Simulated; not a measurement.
A structure of Rh 3C slid on a slip plane off equilibrium:

```
CELL_PARAMETERS angstrom
      2.70822     0.00000     0.00000
     -1.35411     2.34539     0.00000
      0.27082     0.00000    19.90126
ATOMIC_POSITIONS crystal
  Rh 0.99990 0.00000 0.00101
  Rh 0.32215 0.66667 0.11181
  Rh 0.64440 0.33333 0.22264
  Rh 0.96665 0.00000 0.33353
  Rh 0.28889 0.66667 0.44444
  Rh 0.61113 0.33333 0.55536
  Rh 0.93338 0.00000 0.66625
  Rh 0.25562 0.66667 0.77708
  Rh 0.57788 0.33333 0.88788
```

All values below come from PBE (plane waves to 420 eV, PAW). Spin–orbit coupling is left out. Its k-point mesh 21×21×3, Fermi–Dirac width 0.05 eV.

### Question
What forces act on the atoms (eV/Å, in the order given)?

### Answer
| atom | Fx | Fy | Fz |
|---|---|---|---|
| Rh1 | -0.359 | -0.100 | -0.055 |
| Rh2 | -0.029 | 0.001 | -0.036 |
| Rh3 | -0.031 | -0.001 | 0.000 |
| Rh4 | 0.001 | 0.000 | 0.003 |
| Rh5 | 0.000 | 0.000 | 0.000 |
| Rh6 | -0.001 | 0.000 | -0.003 |
| Rh7 | 0.031 | 0.001 | 0.000 |
| Rh8 | 0.029 | -0.001 | 0.036 |
| Rh9 | 0.359 | 0.100 | 0.055 |
